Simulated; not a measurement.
# A computed series for Ca2RuO4: response to strain and stress

Take Ca2RuO4 (space group Cmce, No. 64; a = 12.4159 Å, b = 5.2350 Å, c = 5.2354 Å; ferromagnetic) as the base. Axes: x, y, z lie along a, b, c of the conventional cell.

Atoms relax in every strained cell; under biaxial strain the out-of-plane vector relaxes, under stress the whole cell.

Method: PBEsol (PAW; 420 eV plane waves; no spin-orbit coupling).

Only one of these changes the space group of the base. Which?
A. 0.5 GPa uniaxial compression along x
B. biaxial strain −1.22 %, plane normal [001]
C. isotropic strain +1.22 %
D. strain tensor (xx, yy, zz, yz, xz, xy) = (+0.58, −0.04, −1.77, +1.28, −0.43, −0.07) %

D, strain tensor (xx, yy, zz, yz, xz, xy) = (+0.58, −0.04, −1.77, +1.28, −0.43, −0.07) %. Computed: 0.5 GPa uniaxial compression along x: Cmce (No. 64); isotropic strain +1.22 %: Cmce (No. 64); biaxial strain −1.22 %, plane normal [001]: Cmce (No. 64); strain tensor (xx, yy, zz, yz, xz, xy) = (+0.58, −0.04, −1.77, +1.28, −0.43, −0.07) %: P-1 (No. 2)

Without a gap, the k-mesh and 0.05 eV smearing of these runs leave anisotropic stresses uncertain by several tenths of a GPa, and small strain energies with them. Only the symmetry that the load breaks is released, and stability is untested. No Hubbard U is applied, and the spin state is the run's own (Ca2RuO4 ferromagnetic); the real compound may be an antiferromagnetic insulator.
